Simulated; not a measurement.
**A hop of interstitial Cu in rock-salt ZrN, neutral cell**

Consider interstitial Cu in rock-salt ZrN, neutral cell. The numbers are results of PBE, PAW (plane waves to 420 eV), not measurements.

Settings: 64 host sites, the relaxed PBE lattice, a 3×3×3 k-point mesh shifted by half a step, smearing 0.10 eV, spin-restricted, no image-charge correction. Energies are static. Sites that were not tried may lie lower.

Barriers: single points on a 4×4×4 k-point mesh shifted by half a step at the bands' geometries (they differ from the bands' own by up to 0.07 eV, and are uncertain by about as much).

```csv
Route,Start site over the lowest site run (eV),Hop (Å),Forward barrier (eV),Backward barrier (eV),Neighbours at the start,Neighbours at the saddle,Saddle order,"Forward, on the band's own sampling (eV)"
"several atoms move together, Cu the farthest",0.00,2.30,0.90,0.90,4 N at 2.02; 4 Zr at 2.33 Å,2 N at 1.80; 2 Zr at 2.19 Å,"not checked, on a symmetry element",0.82
```

Paths come from CI-NEB runs.  A band can be held on a symmetry element, so unchecked saddle points there may be too high.
